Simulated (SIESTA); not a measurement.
**Worked example: self-consistent single point of MgO (I4mm, 2 atoms in the cell) in SIESTA**

Method: SIESTA with GGA PBE, numerical atomic orbitals DZP, PseudoDojo PBE standard norm-conserving potentials (rewritten from UPF to PSML).

Input as run:

```
# files in the folder: Mg.psml O.psml (PseudoDojo PBE standard)
SystemName  MgO
SystemLabel siesta

NumberOfAtoms                2
NumberOfSpecies              2
%block ChemicalSpeciesLabel
  1 12 Mg
  2 8 O
%endblock ChemicalSpeciesLabel
LatticeConstant              1.0 Bohr
%block LatticeVectors
     0.000000000    3.965939872    3.965939872
     3.965939872    0.000000000    3.965939872
     3.965939872    3.965939872    0.000000000
%endblock LatticeVectors
AtomicCoordinatesFormat      ScaledCartesian
%block AtomicCoordinatesAndAtomicSpecies
     0.000000000    0.000000000    0.094484552  1
     3.965939872    3.965939872    3.965939872  2
%endblock AtomicCoordinatesAndAtomicSpecies

XC.functional                GGA
XC.authors                   PBE
PAO.BasisSize                DZP
PAO.EnergyShift              0.01 Ry
MeshCutoff                   350 Ry
%block kgrid.MonkhorstPack
    7   0   0  0.0
    0   7   0  0.0
    0   0   7  0.0
%endblock kgrid.MonkhorstPack
OccupationFunction           FD
ElectronicTemperature        0.02 eV

MaxSCFIterations             150
SCF.Mixer.Method             Broyden
SCF.Mixer.Weight             0.2
SCF.Mixer.History            8
SCF.DM.Tolerance             1.0E-05
Diag.ParallelOverK           true
WriteForces                  true
Charge.Mulliken              end
```

Output (repeated stretches shortened):

```
reinit: Reading from file input.fdf

reinit: System Name: MgO
reinit: System Label: siesta

coor:   Atomic-coordinates input format  =     Cartesian coordinates
coor:                                          (in units of alat)

siesta: Atomic coordinates (Bohr) and species
siesta:      0.00000   0.00000   0.09448  1        1
siesta:      3.96594   3.96594   3.96594  2        2

siesta: System type = bulk

initatomlists: Number of atoms, orbitals, and projectors:      2    22    21

siesta: ******************** Simulation parameters ****************************
redata: Spin configuration                          = none
redata: Time-Reversal Symmetry                      = T
redata: Number of Atomic Species                    =        2
redata: Mesh Cutoff                                 =   350.0000 Ry
redata: Net charge of the system                    =     0.0000 |e|
redata: Min. number of SCF Iter                     =        0
redata: Max. number of SCF Iter                     =      150
redata: SCF convergence failure will abort job
redata: SCF mix quantity                            = Hamiltonian
redata: Mix DM or H after convergence               =   F
redata: Recompute H after scf cycle                 =   F
redata: Mix DM in first SCF step                    =   T
redata: No kicks to SCF
redata: DM Mixing Weight for Kicks                  =     0.5000
redata: Require Harris convergence for SCF          =   F
redata: Harris energy tolerance for SCF             =     0.000100 eV
redata: Require DM convergence for SCF              =   T
redata: DM tolerance for SCF                        =     0.000010
redata: Require EDM convergence for SCF             =   F
redata: EDM tolerance for SCF                       =     0.001000 eV
redata: Require H convergence for SCF               =   T
redata: Hamiltonian tolerance for SCF               =     0.001000 eV
redata: Require (free) Energy convergence for SCF   =   F
redata: (free) Energy tolerance for SCF             =     0.000100 eV
redata: Using DFT-D3 dispersion                     =   F
redata: Using Saved Data (generic)                  =   F
redata: Method of Calculation                       = Diagonalization
redata: Electronic Temperature                      =   232.0904 K
redata: Number of TDED substeps                     =        3
redata: Dynamics option                             = Single-point calculation
redata: Save all siesta data in one NC              =   F
redata: ***********************************************************************

%block SCF.Mixers
  Broyden
%endblock SCF.Mixers

%block SCF.Mixer.Broyden
  # Mixing method
  method broyden

  # Mixing options
  weight 0.2000
  weight.linear 0.2000
  weight.prime 0.2000
  history 8
%endblock SCF.Mixer.Broyden

DM_history_depth set to one: no extrapolation allowed by default for geometry relaxation
Size of DM history Fstack: 1
Total number of electrons:    16.000000
Total ionic charge:    16.000000

* ProcessorY, Blocksize:    1  23

* Orbital distribution balance (max,min):    22    22

 Kpoints in:          196 . Kpoints trimmed:          172

siesta: k-grid: Number of k-points = 172
siesta: k-points from Monkhorst-Pack grid
siesta: k-cutoff (effective) =    10.388 Ang
siesta: k-point supercell and displacements
siesta: k-grid:     7     0     0      0.000
siesta: k-grid:     0     7     0      0.000
siesta: k-grid:     0     0     7      0.000

diag: Algorithm                                     = D&C
diag: Parallel over k                               =   F
diag: Use parallel 2D distribution                  =   F
diag: Parallel block-size                           = 23
diag: Parallel distribution                         =     1 x     1
diag: Used triangular part                          = Lower
diag: Absolute tolerance                            =  0.100E-15
diag: Orthogonalization factor                      =  0.100E-05
diag: Memory factor                                 =  1.0000

superc: Internal auxiliary supercell:     7 x     7 x     7  =     343
superc: Number of atoms, orbitals, and projectors:    686   7546   7203

                        Single-point calculation

superc: Internal auxiliary supercell:     7 x     7 x     7  =     343
superc: Number of atoms, orbitals, and projectors:    686   7546   7203

outcell: Unit cell vectors (Ang):
        0.000000    2.098685    2.098685
        2.098685    0.000000    2.098685
        2.098685    2.098685    0.000000

outcell: Cell vector modules (Ang)   :    2.967989    2.967989    2.967989
outcell: Cell angles (23,13,12) (deg):     60.0000     60.0000     60.0000
outcell: Cell volume (Ang**3)        :     18.4872
new_DM -- step:     1
Initializing Density Matrix...

Attempting to read DM from file... Failed...
DM filled with atomic data:

InitMesh: MESH = 30 x 30 x 30 = 27000
InitMesh: Mesh cutoff (required, used) =   350.000   423.556 Ry

stepf: Fermi-Dirac step function

        iscf     Eharris(eV)        E_KS(eV)     FreeEng(eV)     dDmax    Ef(eV) dHmax(eV)
   scf:    1    -2059.942837    -2066.910599    -2066.910599  1.274887 -3.938154  7.267775
   scf:    2    -2068.706345    -2067.916180    -2067.916180  0.163238 -4.546462  3.498246
   scf:    3    -2068.327819    -2068.228671    -2068.228671  0.177813 -5.384359  1.349616
   scf:    4    -2068.238049    -2068.235108    -2068.235108  0.030585 -6.066018  0.201361
   scf:    5    -2068.236359    -2068.236081    -2068.236081  0.014771 -6.161317  0.010631
   scf:    6    -2068.236091    -2068.236086    -2068.236086  0.000244 -6.161017  0.006706
   [... 2 lines left out ...]
   scf:    9    -2068.236090    -2068.236089    -2068.236089  0.000133 -6.159266  0.005198
   scf:   10    -2068.236091    -2068.236090    -2068.236090  0.000239 -6.158775  0.000529
   scf:   11    -2068.236090    -2068.236090    -2068.236090  0.000027 -6.158670  0.000265
   scf:   12    -2068.236090    -2068.236090    -2068.236090  0.000011 -6.158659  0.000189
   scf:   13    -2068.236090    -2068.236090    -2068.236090  0.000007 -6.158625  0.000143

SCF Convergence by DM+H criterion
max |DM_out - DM_in|         :     0.0000069444
max |H_out - H_in|      (eV) :     0.0001428457
SCF cycle converged after 13 iterations

Using DM_out to compute the final energy and forces

siesta: E_KS(eV) =            -2068.2361

siesta: E_KS - E_eggbox =     -2068.2361

siesta: Atomic forces (eV/Ang):
     1   -0.000026   -0.000026   -0.377592
     2   -0.000064   -0.000064    0.348674
   Tot   -0.000090   -0.000090   -0.028918
   Max    0.377592
   Res    0.209821    sqrt( Sum f_i^2 / 3N )
   Max    0.377592    constrained

Stress tensor Voigt[x,y,z,yz,xz,xy] (kbar):      -62.81      -62.81      -71.49       -0.67       -0.67       -0.67
(Free)E + p*V (eV/cell)    -2067.4780
Target enthalpy (eV/cell)    -2068.2361

siesta: Program's energy decomposition (eV):
siesta: Ebs     =      -545.127564
siesta: Eions   =      2628.538827
siesta: Ena     =       215.760771
siesta: Ekin    =      1231.054306
siesta: Enl     =      -561.453379
siesta: Eso     =         0.000000
siesta: Edftu   =         0.000000
siesta: DEna    =         7.074837
siesta: DUscf   =         0.815022
siesta: DUext   =         0.000000
siesta: Ex      =      -313.828631
siesta: Ec      =       -19.120189
siesta: Exc     =      -332.948820
siesta: Eharris =     -2068.236090
siesta: Etot    =     -2068.236090
siesta: FreeEng =     -2068.236090

siesta: Atomic forces (eV/Ang):
siesta:      1   -0.000026   -0.000026   -0.377592
siesta:      2   -0.000064   -0.000064    0.348674
siesta: ----------------------------------------
siesta:    Tot   -0.000090   -0.000090   -0.028918

siesta: Stress tensor (static) (eV/Ang**3):
siesta:    -0.039200   -0.000419   -0.000420
siesta:    -0.000419   -0.039200   -0.000420
siesta:    -0.000420   -0.000420   -0.044620

siesta: Cell volume =         18.487227 Ang**3

siesta: Pressure (static):
siesta:                Solid            Molecule  Units
siesta:           0.00044662          0.00030054  Ry/Bohr**3
siesta:           0.04100674          0.02759447  eV/Ang**3
siesta:          65.70004716         44.21121784  kBar

mulliken: Atomic and Orbital Populations:

Species: Mg
Atom  Qatom  Qorb
               2s      3s      3s      2py     2pz     2px     3py     3pz
               3px
   1  9.046   1.978   0.833  -0.296   2.026   2.026   2.026   0.152   0.150
              0.152

Species: O
Atom  Qatom  Qorb
               2s      2s      2py     2pz     2px     2py     2pz     2px
               3Pdxy   3Pdyz   3Pdz2   3Pdxz   3Pdx2-y2
   2  6.954   1.680   0.024   2.134   2.135   2.134  -0.390  -0.390  -0.390
              0.003   0.003   0.005   0.003   0.005

mulliken: Qtot =       16.000

Mulliken Atomic Populations:
Atom #   charge [q] valence [e]  Species
     1     0.954222    9.045778  Mg
     2    -0.954222    6.954222  O
 Total     0.000000
```

The run converged in 13 iterations.

The starting cell has typed, rounded lattice constants, without a prior relaxation at this level. Its lattice was rescaled by up to half a per cent. One atom was moved a little off its site on purpose. Values carry the incompleteness of an atom-centred basis. With a pressure of about 7 GPa the cell is away from its equilibrium volume at this level.
